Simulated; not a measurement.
## A computed series for KNbO3: pressure series

Take KNbO₃ in the cubic perovskite structure (space group Pm-3m, No. 221; a = 3.9962 Å) as the base.

Cell and atoms are relaxed at each pressure.

Method: plane-wave PAW DFT at the r2SCAN level (unnamed code 500 eV), spin-orbit coupling left out.

| P (GPa) | V (Å³/atom) |
|---|---|
| -2.00 | 12.899 |
| -1.00 | 12.830 |
| 2.99 | 12.576 |
| 7.01 | 12.346 |
| 15.01 | 11.944 |
| 30.00 | 11.340 |
| 50.00 | 10.721 |
| 75.00 | 10.128 |
| 100.00 | 9.659 |

Problem. Fit a third-order Birch–Murnaghan equation of state.

Solution. Least squares on P(V) = (3B₀/2)[(V₀/V)^(7/3) − (V₀/V)^(5/3)]·[1 + (3/4)(B₀′ − 4)((V₀/V)^(2/3) − 1)] gives V₀ = 12.76 Å³/atom, B₀ = 197 GPa and B₀′ = 4.3.

Between the base and pressure 15 GPa the gap moves from 1.95 eV to 2.10 eV, a mean slope of 10 meV/GPa.

Load acts through the strain it causes; cell and atoms are relaxed under it. Stability against distortions was not tested. Competing high-pressure phases were not computed. Many cubic perovskites are stable only at high temperature; tilts and polar distortions were not tested. This is not the structure that KNbO3 has at room temperature and ambient pressure.
